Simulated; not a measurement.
Functionals compared on F on the 1x1 (0001) surface of TiB2 (cut with top plane Ti), one in a 2x2 cell, started at the site 'over B at depth 1.5 Å', in the program (plane waves, PAW). The structure was relaxed with PBE; the other rows are single points on it, each with its references at the same level. Cutoff 420 eV (500 eV for r2SCAN).

Model: 41-atom slab, 9.6 Å thick at the start under the adsorbate (thin: gaps and levels are the slab's own), 5x5x1 mesh, Fermi-Dirac 0.1 eV, dipole correction, 16 atoms held, the rest relaxed; held to the start's symmetry, so lower structures may exist; no spin, no spin-orbit, no U, no dispersion correction. At the end it is bonded to 3 Ti. In PBE it is, or lies within 0.03 eV of, the lowest of the starts that converged. These notes are the PBE run's. Adsorption energies are against ½ F2(g). A negative adsorption energy means that the adsorbate is more stable on the surface than in its reference.

```json
[
 {"functional": "PBE", "adsorption energy (eV)": "-5.37", "work function of the top face (eV)": "4.36", "change of the work function (eV)": "-0.30", "rough cost of the single point": "–"},
 {"functional": "RPBE", "adsorption energy (eV)": "-5.15", "work function of the top face (eV)": "4.23", "change of the work function (eV)": "-0.32", "rough cost of the single point": "very roughly 2.0 core-minutes"},
 {"functional": "r2SCAN", "adsorption energy (eV)": "-5.80", "work function of the top face (eV)": "4.43", "change of the work function (eV)": "-0.35", "rough cost of the single point": "roughly 4 core-minutes"}
]
```

The program is a quantum-chemistry and plane-wave code.
